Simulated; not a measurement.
Take AlP in the zinc blende structure (space group F-43m, No. 216) as the base.

```
AlP
1.0
    0.00000     2.75388     2.75388
    2.75388     0.00000     2.75388
    2.75388     2.75388     0.00000
P Al
1 1
Direct
  0.25000   0.25000   0.25000
  0.00000   0.00000   0.00000
```

Cartesian axes are those of the cell as printed.

Level of theory: PBE (PAW; 420 eV plane waves; no SOC).

Strains are applied to the cell and any free atomic positions relax; under biaxial strain the out-of-plane vector relaxes too; under stress the whole cell relaxes.

One change was made to it. Results:

| quantity | base | after |
|---|---|---|
| smallest direct gap | 3.09 eV | 3.39 eV |
| band gap | 1.63 eV | 1.14 eV |

Which of these changes matches the shifts?
A) biaxial strain −2.70 %, plane normal [001], relaxed out of plane
B) biaxial strain −0.37 %, plane normal [001], relaxed out of plane
C) uniaxial strain ε_xx = −5.84 %
D) uniaxial stress, 1 GPa tension along z

C, uniaxial strain ε_xx = −5.84 %. For comparison, the band gap in the other runs: biaxial strain −2.70 %, plane normal [001], relaxed out of plane gives 1.40 eV; biaxial strain −0.37 %, plane normal [001], relaxed out of plane gives 1.60 eV; uniaxial stress, 1 GPa tension along z gives 1.59 eV.

Stability under load was not tested beyond the relaxation.
